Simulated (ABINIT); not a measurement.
## Convergence study of the k-point mesh for C (P3m1, 4 atoms in the cell)

```xyz
4
Lattice="1.2337 -2.1368 0.0000 1.2337 2.1368 0.0000 0.0000 0.0000 6.7301" Properties=species:S:1:pos:R:3 pbc="T T T"
C      0.0000     0.0000     1.7325
C      0.0000     0.0000     5.0476
C      1.2337     0.7123     1.6825
C      1.2337    -0.7123     5.0476
```

Method: PBEsol, PAW (JTH v2.0 PBE PAW, files made for PBE) (plane waves; ABINIT).

Base settings: pseudos = [C.GGA_PBE-JTH.xml]; ecut = 21 Ha; pawecutdg = 42 Ha; pawxcdev = 0; ixc = -116133; occopt = 7; tsmear = 0.1 eV; ngkpt = 7 7 3; nshiftk = 1; shiftk = 0 0 0.

The second cell is the first with its lattice scaled by 0.98.

Only quantities that move along the ladder and can be compared are tabulated.

The count of work is k-points × plane waves × bands × iterations; it is no time. 

The starting cell has typed, rounded lattice constants, without a prior relaxation at this level. Its lattice was rescaled by up to half a per cent. One atom was moved a little off its site on purpose. The potentials were made for another functional than the one used.

Steps (ngkpt): 3 3 1; 4 4 2; 5 5 2; 6 6 2; 7 7 2; 7 7 3; 8 8 3; 9 9 3; 10 10 3; 11 11 4; 12 12 4; 13 13 4; 14 14 5; 16 16 5; 18 18 6; 20 20 7; 22 22 7; 27 27 9; 33 33 11.

Task: What is the coarsest ngkpt that holds the free energy within 1 meV/atom of the last step, with all finer ones?

Result: 13 13 4, at 0.065 of the last step's count of work; the step before is off by 1.5 meV/atom.

Task: What is the coarsest ngkpt that holds the energy of the compressed cell less the first within 2 meV/atom of the last step, with all finer ones?

Result: 4 4 2, at 0.011 of the last step's count of work; the step before is off by 8.0 meV/atom.

Task: What is the coarsest ngkpt that holds the forces within 0.01 eV/Å of the last step, with all finer ones?

Result: 7 7 2, at 0.023 of the last step's count of work; the step before is off by 0.057 eV/Å.

```csv
ngkpt,free energy less the last step's (meV/atom),energy of the compressed cell less the first (meV/atom),pressure (GPa),largest difference of a force vector from the last step's (eV/Å),count of work / last
3 3 1,245.92,28.48,-0.28,0.040,0.0037
4 4 2,-14.12,18.91,-3.08,0.027,0.011
5 5 2,9.55,20.79,-2.49,0.005,0.0097
6 6 2,19.72,21.33,-2.34,0.057,0.016
7 7 2,-5.02,20.37,-2.64,0.006,0.023
7 7 3,-5.22,20.32,-2.65,0.005,0.019
8 8 3,-0.60,20.43,-2.61,0.001,0.023
9 9 3,4.07,20.66,-2.54,0.008,0.030
10 10 3,-1.39,20.50,-2.59,0.002,0.032
11 11 4,-0.60,20.45,-2.60,0.001,0.056
12 12 4,1.52,20.58,-2.56,0.007,0.067
13 13 4,-0.42,20.54,-2.58,0.002,0.065
14 14 5,-0.38,20.48,-2.59,0.001,0.087
16 16 5,-0.11,20.54,-2.58,0.001,0.13
18 18 6,0.26,20.53,-2.58,0.002,0.20
20 20 7,-0.15,20.50,-2.59,0.001,0.27
22 22 7,0.03,20.53,-2.58,0.001,0.30
27 27 9,0.02,20.52,-2.58,0.000,0.60
33 33 11,0.00,20.52,-2.58,0.000,1.0
```

The energy difference between the two cells stays within 1 meV/atom of the last step's from 5 5 2 on, the total only from 13 13 4 on: much of the error is common to both cells and cancels.

Two neighbours can agree and both be off: 7 7 2 and 7 7 3 differ by 0.20 meV/atom in the free energy, yet lie about 5.2 meV/atom from the last step.
